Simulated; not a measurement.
Strongest site found for several adsorbates on C54 TiSi2 (001) (2 Si + Ti on top).

Host crystal: C54 TiSi2, a metal or without a clear band gap (PBE).

Level of theory: PBE (plane waves to 420 eV, PAW).

Counted are starts at which the adsorbate stayed whole and on top. Thin slabs; no dispersion, zero-point or thermal terms; negative values mean binding.

```tsv
adsorbate, area an adsorbate	reference	bonded to	E_ads (eV)	shortest bond to the host (Å)
OH, 20 Å²	H2O(g) − ½ H2(g)	Ti	-1.17	1.84
F, 20 Å²	½ F2(g)	Ti	…	1.79
H, 20 Å²	½ H2(g)	Si + Ti	-0.15	…
Cl, 20 Å²	½ Cl2(g)	Ti	…	2.24
```

**Question.** Complete the blanks.

**Answer.** 
- F, 20 Å², E_ads (eV): -4.41
- H, 20 Å², shortest bond to the host (Å): 1.67
- Cl, 20 Å², E_ads (eV): -2.55
